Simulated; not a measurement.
Base system: CaS in the rock salt structure (space group Fm-3m, No. 225; a = 5.712 Å). Axes: x, y, z lie along the cube axes.

Calculations: PBE (plane waves to 420 eV, PAW, no SOC).

Before the change:

| Quantity | Value |
|---|---|
| Electron mass | 1.4 mₑ along k, 0.31 mₑ across (at X) |
| Valence-band top at Γ | 0.00, 0.00, 0.00 eV |

It is then changed as follows: a pure shear with ε_xy = ε_yx = 0.0114; the atoms relax in the strained cell.

**Question.** How does this affect the electron mass, stress, valence-band top at Γ and energy relative to the base?

**Answer.** The electron mass changes from 1.4 mₑ along k, 0.31 mₑ across (at X) to 1.4 mₑ along k, 0.32 mₑ across (at X); the stress (xx, yy, zz, yz, xz, xy; compression positive) amounts to (0.00, 0.00, -0.02, 0.00, 0.00, -0.77) GPa; the valence-band top at Γ (three highest levels, from the VBM) goes from 0.00, 0.00, 0.00 eV to 0.00, -0.06, -0.12 eV; the energy rises by 1.3 meV/atom.

The levels and masses belong to the bands next to the band gap. Masses are band curvatures over ±0.01 Å⁻¹ around the edge. Along k means along the line from Γ to the band edge. Whether these cells are dynamically stable was not tested.

The program is an electronic-structure code.
